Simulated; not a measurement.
Defect: interstitial Na in silicon, charge state +1. Level of theory: PBE, PAW (plane waves to 420 eV).

216-site cell at the relaxed PBE lattice, one k-point at (0.250, 0.250, 0.250), smearing 0.01 eV, spin-restricted, no finite-size correction. Energies are static. The charge state is imposed; whether it is stable for some Fermi level was not computed. Sites that were not tried may lie lower.

Barriers: single points on a 2×2×2 k-point mesh shifted by half a step at the bands' geometries.

The step: a direct jump of one Na atom. Atoms about the jump, Cartesian Å from the middle of the jump, before and after:

```
atom     x0     y0     z0     x1     y1     z1
----  -----  -----  -----  -----  -----  -----
Na1    0.68  -0.69   0.68  -0.68   0.69  -0.68
Si2    2.14   0.77  -0.77   2.11   0.68  -0.68
Si3    0.68  -0.68  -2.11   0.77  -0.77  -2.14
Si4   -0.77   0.77   2.14  -0.68   0.68   2.11
Si5   -2.11  -0.68   0.68  -2.14  -0.77   0.77
Si6   -0.77  -2.14  -0.78  -0.68  -2.11  -0.69
Si7    0.69   2.11   0.68   0.78   2.14   0.77
Si8    2.14  -2.14   2.14   2.05  -2.05   2.05
Si9   -2.05   2.05  -2.05  -2.14   2.14  -2.14
Si10   0.68  -3.48   0.68   0.70  -3.44   0.69
Si11   3.48  -0.68   0.68   3.44  -0.70   0.70
Si12   0.68  -0.68   3.48   0.70  -0.70   3.44
Si13  -0.69   3.44  -0.70  -0.68   3.48  -0.68
Si14  -0.70   0.70  -3.44  -0.68   0.68  -3.48
Si15  -3.44   0.70  -0.70  -3.48   0.68  -0.68
```

Predict the transition state.


```json
[
 {"atom": "Na1", "x": "0.00", "y": "0.00", "z": "0.00"},
 {"atom": "Si2", "x": "2.22", "y": "0.78", "z": "-0.78"},
 {"atom": "Si3", "x": "0.78", "y": "-0.78", "z": "-2.22"},
 {"atom": "Si4", "x": "-0.78", "y": "0.78", "z": "2.22"},
 {"atom": "Si5", "x": "-2.22", "y": "-0.78", "z": "0.77"},
 {"atom": "Si6", "x": "-0.78", "y": "-2.22", "z": "-0.78"},
 {"atom": "Si7", "x": "0.78", "y": "2.22", "z": "0.77"},
 {"atom": "Si8", "x": "2.01", "y": "-2.01", "z": "2.01"},
 {"atom": "Si9", "x": "-2.01", "y": "2.02", "z": "-2.02"},
 {"atom": "Si10", "x": "0.66", "y": "-3.44", "z": "0.66"},
 {"atom": "Si11", "x": "3.44", "y": "-0.66", "z": "0.66"},
 {"atom": "Si12", "x": "0.66", "y": "-0.66", "z": "3.43"},
 {"atom": "Si13", "x": "-0.66", "y": "3.44", "z": "-0.67"},
 {"atom": "Si14", "x": "-0.66", "y": "0.66", "z": "-3.44"},
 {"atom": "Si15", "x": "-3.44", "y": "0.66", "z": "-0.67"}
]
```
It lies 1.09 eV above the start and 1.09 eV above the end. The program found a first-order saddle point.
